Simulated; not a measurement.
Consider SiC in the zinc blende structure (space group F-43m, No. 216; a = 4.380 Å). Axes: x, y, z lie along the cube axes.

Calculations: PBE, no spin-orbit coupling.

Before the change:

- Volume per atom: 10.50 Å³
- Pressure: 0.00 GPa

The change: compressive biaxial strain of 2.50 % in the plane normal to [001], as in epitaxy on a mismatched substrate; the out-of-plane cell vector and the atoms relax.

What happens to the volume per atom, pressure and energy relative to the base?

The volume per atom drops by 0.36 Å³ (10.50 Å³ → 10.14 Å³); the pressure (mean of the normal stresses, compression positive) goes from zero to 7.74 GPa; the energy increases by 18 meV/atom.

Stability against distortions was not tested.
